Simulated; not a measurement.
Start of a relaxation of (GaP)8/(ZnS)2 zinc blende (110) superlattice on Si:

```xyz
20
Lattice="3.8690 0.0000 0.0000 0.0000 5.4673 0.0000 0.0000 0.0000 19.5136" Properties=species:S:1:pos:R:3 pbc="T T T"
Ga     0.0000     0.0000     0.0000
P      1.9345     1.3668     0.0000
Ga     1.9345     2.7337     1.9586
P      0.0000     4.1005     1.9586
Ga     0.0000     0.0000     3.9171
P      1.9345     1.3668     3.9171
Ga     1.9345     2.7337     5.8757
P      0.0000     4.1005     5.8757
Ga     0.0000     0.0000     7.8343
P      1.9345     1.3668     7.8343
Ga     1.9345     2.7337     9.7928
P      0.0000     4.1005     9.7928
Ga     0.0000     0.0000    11.7514
P      1.9345     1.3668    11.7514
Ga     1.9345     2.7337    13.7100
P      0.0000     4.1005    13.7100
Zn     0.0000     0.0000    15.6505
S      1.9345     1.3668    15.6505
Zn     1.9345     2.7337    17.5730
S      0.0000     4.1005    17.5730
```

All values below come from PBE (plane waves to 420 eV, PAW). No spin–orbit coupling. Its k-point mesh 6×5×2, Fermi–Dirac width 0.01 eV.

Held fixed: cell quantities a, b, angles; free forces relaxed under 0.02 eV/Å.

Question: What does it relax into, and how much energy is released?

Answer: The energy falls by 0.070 eV, and the end has space group Pmn2_1, which the start had and the run cannot lower.

```xyz
20
Lattice="3.8690 0.0000 0.0000 0.0000 5.4673 0.0000 0.0000 0.0000 19.4883" Properties=species:S:1:pos:R:3 pbc="T T T"
Ga     0.0000     0.0323     0.0669
P      1.9345     1.3774    -0.0139
Ga     1.9345     2.6903     1.9597
P      0.0000     4.0673     1.9602
Ga     0.0000    -0.0342     3.9139
P      1.9345     1.3407     3.9197
Ga     1.9345     2.6993     5.8724
P      0.0000     4.0731     5.8668
Ga     0.0000    -0.0344     7.8199
P      1.9345     1.3395     7.8255
Ga     1.9345     2.6995     9.7784
P      0.0000     4.0744     9.7726
Ga     0.0000    -0.0434    11.7325
P      1.9345     1.3336    11.7321
Ga     1.9345     2.7660    13.6253
P      0.0000     4.1111    13.7062
Zn     0.0000     0.0607    15.5788
S      1.9345     1.4619    15.6199
Zn     1.9345     2.7944    17.6017
S      0.0000     4.1956    17.5606
```
